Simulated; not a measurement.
# Response to strain in BeTe

Base system: BeTe in the zinc blende structure (space group F-43m, No. 216).

```yaml
crystal:
  lattice:
    - [0.00000, 2.77712, 2.77712]
    - [2.77712, 0.00000, 2.77712]
    - [2.77712, 2.77712, 0.00000]
  atoms:
    - { symbol: Be, position: [0.00000, 0.00000, 0.00000] }
    - { symbol: Te, position: [0.25000, 0.25000, 0.25000] }
```

Cartesian axes are those of the cell as printed.

Strains are applied to the cell with all other cell strains held at zero (no lateral relaxation), and any free atomic positions relax.

Calculations: LDA, PAW, 420 eV (no spin-orbit coupling).

```json
[
 {"case": "base", "electron mass": "1.3 mₑ along k, 0.24 mₑ across (at X)", "smallest direct gap": "3.59 eV", "gap character": "–"},
 {"case": "uniaxial strain ε_zz = −3.00 %", "electron mass": "1.2 mₑ along k, 0.25 mₑ across (at X)", "smallest direct gap": "3.41 eV", "gap character": "indirect, Γ → M"},
 {"case": "uniaxial strain ε_zz = −2.50 %", "electron mass": "1.3 mₑ along k, 0.25 mₑ across (at X)", "smallest direct gap": "[?]", "gap character": "indirect, Γ → M"},
 {"case": "uniaxial strain ε_zz = −2.00 %", "electron mass": "1.3 mₑ along k, 0.25 mₑ across (at X)", "smallest direct gap": "3.47 eV", "gap character": "indirect, Γ → M"},
 {"case": "uniaxial strain ε_zz = −1.50 %", "electron mass": "1.2 mₑ along k, 0.25 mₑ across (at X)", "smallest direct gap": "3.50 eV", "gap character": "indirect, Γ → M"},
 {"case": "uniaxial strain ε_zz = −0.50 %", "electron mass": "1.3 mₑ along k, 0.25 mₑ across (at X)", "smallest direct gap": "3.56 eV", "gap character": "indirect, Γ → M"},
 {"case": "uniaxial strain ε_zz = +0.50 %", "electron mass": "1.3 mₑ along k, 0.25 mₑ across (at X)", "smallest direct gap": "3.58 eV", "gap character": "indirect, Γ → X"},
 {"case": "uniaxial strain ε_zz = +1.50 %", "electron mass": "1.4 mₑ along k, 0.25 mₑ across (at X)", "smallest direct gap": "3.56 eV", "gap character": "indirect, Γ → X"},
 {"case": "uniaxial strain ε_zz = +2.00 %", "electron mass": "1.4 mₑ along k, 0.25 mₑ across (at X)", "smallest direct gap": "3.55 eV", "gap character": "indirect, Γ → X"},
 {"case": "uniaxial strain ε_zz = +2.50 %", "electron mass": "1.4 mₑ along k, 0.25 mₑ across (at X)", "smallest direct gap": "3.55 eV", "gap character": "indirect, Γ → X"}
]
```

What belongs in the blanks?


- uniaxial strain ε_zz = −2.50 %, smallest direct gap: 3.44 eV

Spin-orbit coupling, missing from the scalar runs, can matter with Te. Effective masses come from finite differences of ±0.01 Å⁻¹. Along k means along the line from Γ to the band edge. No phonon test of stability was made. In the gap character, k-point labels follow each cell's own Brillouin zone: under strain the cubic X points split into M (along z) and X (along x and y). The masses keep the cubic label X for both.
